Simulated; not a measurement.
The (110) surface of tetragonal WSi2 in its 1x1 cell (cut with top plane 2 Si + W, bottom plane 2 Si + W), outermost plane spacing 2.28 Å in the ideal cut

Computed with PBE (plane waves to 420 eV, PAW).

Model: 18-atom slab, Si12W6, 11.4 Å thick at the start, 10x10x1 mesh, Fermi-Dirac 0.1 eV, dipole correction, all atoms relaxed; symmetry of the start imposed; no spin, no spin-orbit, no U.

* **surface energy (mean of both faces)**: 142 meV/Å^2
* **surface energy before relaxation**: 2.43 J/m²
* **work function of the top face**: 4.33 eV
* **energy released by relaxation**: 0.35 eV
* **cost**: very roughly 5 core-minutes
